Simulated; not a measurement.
Start from CuAu (space group P4/mmm, No. 123; relaxed with 0.1 eV smearing).

```yaml
crystal:
  lattice:
    - [2.86941, 0.00000, 0.00000]
    - [0.00000, 2.86941, 0.00000]
    - [0.00000, 0.00000, 3.64523]
  atoms:
    - { symbol: Cu, position: [0.00000, 0.00000, 0.00000] }
    - { symbol: Au, position: [0.50000, 0.50000, 0.50000] }
```

Cartesian axes are those of the cell as printed.

Calculations: unnamed code, PBE, PAW, cutoff 420 eV, no SOC.

Base values:

| Quantity | Value |
|---|---|
| Shortest interatomic distance | 2.727 Å |

It is then changed as follows: uniaxial strain ε_xx = −0.50 %, all other strain components held at zero, atoms relaxed at fixed cell.

**Question.** What does the calculation give for the stress, shortest interatomic distance and energy relative to the base after the change?

**Answer.** The stress (xx, yy, zz, yz, xz, xy; compression positive) amounts to (0.9, 0.6, 0.7, 0.0, 0.0, 0.0) GPa; the shortest interatomic distance decreases by 0.0038 Å, from 2.727 Å to 2.724 Å; the energy is nearly the same.

Stability against distortions was not tested. The final runs are not spin-polarised.
